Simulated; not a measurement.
This concerns the energy of the reaction as written. Reaction: 16 cell B + H2O (gas) → cell A. Negative: the products are lower in energy.

Cell A: a slab of composition Mo32H2S64O built on MoS2 (R3m) (0001), with 48 atoms on that crystal's sites, 99 atoms, hexagonal cell of 12.61 Å (137.8 Å²), symmetry C2 within 0.02 Å, 9.9 Å thick under 16 Å of vacuum, in-plane vectors held at the crystal's; planes from bottom to top: S16 | Mo16 | S16 | H2O | S16 | Mo16 | S16; foreign atoms: H2O with no bond to the solid, its shortest O···S distance 2.55 Å, with H···S contacts shorter still; the host is a cell whose start was taken from, or built on, an entry of a structure database, and that this text hasn't matched to a measured one; spin state with PBE: run without spin, k-point mesh 2×2×1.
```yaml
crystal:
  lattice:
    - [12.61276, 0.00000, 0.00000]
    - [-6.30638, 10.92297, 0.00000]
    - [0.00000, 0.00000, 25.91254]
  atoms:
    - { symbol: Mo, position: [0.99969, 0.00061, 0.37187] }
    - { symbol: S, position: [0.16570, 0.08440, 0.43305] }
    - { symbol: S, position: [0.16689, 0.08325, 0.31191] }
    - { symbol: Mo, position: [0.16566, 0.08291, 0.62867] }
    - { symbol: S, position: [0.00009, 0.00190, 0.68965] }
    - { symbol: S, position: [0.99923, 0.99849, 0.56819] }
    - { symbol: Mo, position: [0.99976, 0.25044, 0.37131] }
    - { symbol: S, position: [0.16643, 0.33518, 0.43174] }
    - { symbol: S, position: [0.16532, 0.33136, 0.31031] }
    - { symbol: Mo, position: [0.16572, 0.33283, 0.62809] }
    - { symbol: S, position: [0.99847, 0.25008, 0.68804] }
    - { symbol: S, position: [0.99961, 0.24895, 0.56695] }
    - { symbol: Mo, position: [0.99979, 0.50072, 0.37132] }
    - { symbol: S, position: [0.16644, 0.58264, 0.43174] }
    - { symbol: S, position: [0.16535, 0.58539, 0.31033] }
    - { symbol: Mo, position: [0.16565, 0.58279, 0.62809] }
    - { symbol: S, position: [0.99845, 0.49828, 0.68806] }
    - { symbol: S, position: [0.99960, 0.50056, 0.56694] }
    - { symbol: Mo, position: [0.99962, 0.75052, 0.37190] }
    - { symbol: S, position: [0.16570, 0.83277, 0.43306] }
    - { symbol: S, position: [0.16684, 0.83505, 0.31194] }
    - { symbol: Mo, position: [0.16573, 0.83261, 0.62868] }
    - { symbol: S, position: [0.00012, 0.74806, 0.68965] }
    - { symbol: S, position: [0.99934, 0.75064, 0.56820] }
    - { symbol: Mo, position: [0.24955, 0.00051, 0.37294] }
    - { symbol: S, position: [0.41733, 0.08438, 0.43305] }
    - { symbol: S, position: [0.41505, 0.08325, 0.31196] }
    - { symbol: Mo, position: [0.41598, 0.08289, 0.62869] }
    - { symbol: S, position: [0.24912, 0.99948, 0.68905] }
    - { symbol: S, position: [0.24917, 0.99947, 0.56804] }
    - { symbol: Mo, position: [0.24951, 0.25041, 0.37189] }
    - { symbol: S, position: [0.41717, 0.33592, 0.43197] }
    - { symbol: S, position: [0.41503, 0.33150, 0.31073] }
    - { symbol: Mo, position: [0.41450, 0.33028, 0.63044] }
    - { symbol: S, position: [0.24656, 0.24846, 0.68966] }
    - { symbol: S, position: [0.25020, 0.24943, 0.56823] }
    - { symbol: Mo, position: [0.24758, 0.49945, 0.36949] }
    - { symbol: S, position: [0.41170, 0.58180, 0.42870] }
    - { symbol: S, position: [0.41513, 0.58332, 0.30902] }
    - { symbol: Mo, position: [0.41520, 0.58299, 0.63020] }
    - { symbol: S, position: [0.24666, 0.49836, 0.68925] }
    - { symbol: S, position: [0.25118, 0.50065, 0.56799] }
    - { symbol: Mo, position: [0.24952, 0.75054, 0.37191] }
    - { symbol: S, position: [0.41720, 0.83268, 0.43201] }
    - { symbol: S, position: [0.41497, 0.83498, 0.31075] }
    - { symbol: Mo, position: [0.41480, 0.83388, 0.63051] }
    - { symbol: S, position: [0.24663, 0.74795, 0.68967] }
    - { symbol: S, position: [0.25047, 0.75070, 0.56826] }
    - { symbol: Mo, position: [0.49956, 0.00050, 0.37191] }
    - { symbol: S, position: [0.66744, 0.08390, 0.43177] }
    - { symbol: S, position: [0.66477, 0.08487, 0.31034] }
    - { symbol: Mo, position: [0.66577, 0.08293, 0.62811] }
    - { symbol: S, position: [0.50062, 0.00197, 0.68969] }
    - { symbol: S, position: [0.49792, 0.99816, 0.56826] }
    - { symbol: Mo, position: [0.49962, 0.25053, 0.37190] }
    - { symbol: S, position: [0.66741, 0.33485, 0.43181] }
    - { symbol: S, position: [0.66486, 0.33144, 0.31035] }
    - { symbol: Mo, position: [0.66574, 0.33272, 0.62813] }
    - { symbol: S, position: [0.50053, 0.24843, 0.68970] }
    - { symbol: S, position: [0.49792, 0.24939, 0.56823] }
    - { symbol: Mo, position: [0.49881, 0.49999, 0.36974] }
    - { symbol: S, position: [0.66871, 0.58164, 0.42810] }
    - { symbol: S, position: [0.66679, 0.58328, 0.30928] }
    - { symbol: Mo, position: [0.66584, 0.58217, 0.63029] }
    - { symbol: S, position: [0.49834, 0.49838, 0.69082] }
    - { symbol: S, position: [0.49626, 0.49475, 0.57181] }
    - { symbol: Mo, position: [0.49888, 0.75035, 0.36980] }
    - { symbol: S, position: [0.66818, 0.83859, 0.42819] }
    - { symbol: S, position: [0.66663, 0.83496, 0.30918] }
    - { symbol: Mo, position: [0.66549, 0.83334, 0.63026] }
    - { symbol: S, position: [0.49848, 0.75002, 0.69098] }
    - { symbol: S, position: [0.49657, 0.75154, 0.57130] }
    - { symbol: Mo, position: [0.75089, 0.00305, 0.36956] }
    - { symbol: S, position: [0.91520, 0.08394, 0.43177] }
    - { symbol: S, position: [0.91877, 0.08490, 0.31030] }
    - { symbol: Mo, position: [0.91576, 0.08280, 0.62810] }
    - { symbol: S, position: [0.75019, 0.00183, 0.68927] }
    - { symbol: S, position: [0.74792, 0.99742, 0.56803] }
    - { symbol: Mo, position: [0.74942, 0.25043, 0.37133] }
    - { symbol: S, position: [0.91637, 0.33387, 0.43196] }
    - { symbol: S, position: [0.91631, 0.33386, 0.31095] }
    - { symbol: Mo, position: [0.91570, 0.33282, 0.62706] }
    - { symbol: S, position: [0.75030, 0.25008, 0.68809] }
    - { symbol: S, position: [0.74796, 0.24893, 0.56695] }
    - { symbol: Mo, position: [0.75094, 0.49917, 0.36965] }
    - { symbol: S, position: [0.91537, 0.58270, 0.43180] }
    - { symbol: S, position: [0.91873, 0.58527, 0.31035] }
    - { symbol: Mo, position: [0.91576, 0.58282, 0.62810] }
    - { symbol: S, position: [0.75026, 0.49824, 0.68931] }
    - { symbol: S, position: [0.74799, 0.50033, 0.56803] }
    - { symbol: Mo, position: [0.75034, 0.75117, 0.36971] }
    - { symbol: S, position: [0.91432, 0.83300, 0.43197] }
    - { symbol: S, position: [0.91869, 0.83510, 0.31069] }
    - { symbol: Mo, position: [0.91843, 0.83416, 0.63035] }
    - { symbol: S, position: [0.75017, 0.75005, 0.69072] }
    - { symbol: S, position: [0.75373, 0.75169, 0.57190] }
    - { symbol: O, position: [0.57264, 0.66667, 0.50000] }
    - { symbol: H, position: [0.65571, 0.73683, 0.50125] }
    - { symbol: H, position: [0.58555, 0.59650, 0.49875] }
```

Cell B: a slab of composition Mo2S4 built on MoS2 (R3m) (0001), with 5 atoms on that crystal's sites, 6 atoms, hexagonal cell of 3.15 Å (8.6 Å²), symmetry P-3m1 within 0.02 Å, 9.2 Å thick under 15 Å of vacuum, in-plane vectors held at the crystal's; planes from bottom to top: (S | Mo | S) × 2, in two parts with no bond between them, 2.9 Å apart at the widest; in both cells the two MoS2 layers are stacked as in the 2H phase (Mo over S and S over Mo, the layers oppositely oriented), not as in the R3m host; the host is a cell whose start was taken from, or built on, an entry of a structure database, and that this text hasn't matched to a measured one; spin state with PBE: run without spin, k-point mesh 11×11×1.
```yaml
crystal:
  lattice:
    - [3.15319, 0.00000, 0.00000]
    - [-1.57660, 2.73074, 0.00000]
    - [0.00000, 0.00000, 24.65366]
  atoms:
    - { symbol: Mo, position: [0.00000, 0.00000, 0.37710] }
    - { symbol: S, position: [0.66667, 0.33333, 0.44061] }
    - { symbol: S, position: [0.66667, 0.33333, 0.31353] }
    - { symbol: Mo, position: [0.66667, 0.33333, 0.62290] }
    - { symbol: S, position: [0.00000, 0.00000, 0.68647] }
    - { symbol: S, position: [0.00000, 0.00000, 0.55939] }
```

Reference: an isolated H2O molecule (singlet) in a box of 11 × 13 × 13 Å.

Plane-wave PAW calculations with the program, its PAW set soft_1, cutoff 420 eV, 500 eV for r2SCAN. The structures are at rest with PBE+D3(BJ), within the held lattices; other levels are single points on them. Neutral cells; Fermi-Dirac smearing of at most 0.05 eV in the solids, energies taken to zero width. The lattices are those relaxed with PBE+D3(BJ), so at other levels the solids can be strained, which adds to the spread. Larger cells are relaxed from a start prepared with the learned potential CHGNet till forces fall under 0.03 eV/Å, which some starts already meet. A dispersion term (D3(BJ), or D4 for r2SCAN) was computed beside these levels and is taken off wherever the name lacks it. Space groups of crystals are read within 0.01 Å. Static lattices, no vibrational contributions. Cells are local rest points, mostly with their start's symmetry. The d electrons get no Hubbard U. No correction for cell size. The cells' k-point meshes differ in density, so the last digit is unsettled. Cell A has symmetry C2 within 0.02 Å and got no random move, so less symmetric positions, which may lie lower, weren't tried. Cell B has symmetry P-3m1 within 0.02 Å and got no random move, so less symmetric positions, which may lie lower, weren't tried.

Problem. Estimate the value that r2SCAN returns for this input.

Solution. 1.00 eV, for 16 cell B + H2O (gas) → cell A.

Problem. How does the value move with the functional?

Solution. 
```json
[
 {"Functional": "PBE", "value (eV)": "0.70", "less r2SCAN": "-0.30"},
 {"Functional": "PBE+D3(BJ)", "value (eV)": "2.07", "less r2SCAN": "1.07"},
 {"Functional": "r2SCAN+D4", "value (eV)": "1.49", "less r2SCAN": "0.49"}
]
```

The levels shown span 1.37 eV, from PBE (0.70) to PBE+D3(BJ) (2.07).
